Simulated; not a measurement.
MgO₂H₂ (P-3m1, No. 164): properties by level of theory

```csv
level (code),equilibrium lattice constant a (Å),c axis length (Å)
LDA,[?],[?]
PBE-D3(BJ),3.159,[?]
PBE-D4,[?],4.673
rVV10,[?],[?]
r²SCAN-D4,[?],[?]
```

Fill in the missing entries.


- LDA, equilibrium lattice constant a (Å): 3.099
- LDA, c axis length (Å): 4.442
- PBE-D3(BJ), c axis length (Å): 4.609
- PBE-D4, equilibrium lattice constant a (Å): 3.167
- rVV10, equilibrium lattice constant a (Å): 3.177
- rVV10, c axis length (Å): 4.680
- r²SCAN-D4, equilibrium lattice constant a (Å): 3.135
- r²SCAN-D4, c axis length (Å): 4.634

Caveats: a distance lies near a switch of the dispersion term, which can move the cell (PBE-D4, r²SCAN-D4). The program's density-functional and Hartree–Fock values are scalar-relativistic unless marked +SOC, with PAW data made under PBE.

Computed values are for the static lattice.
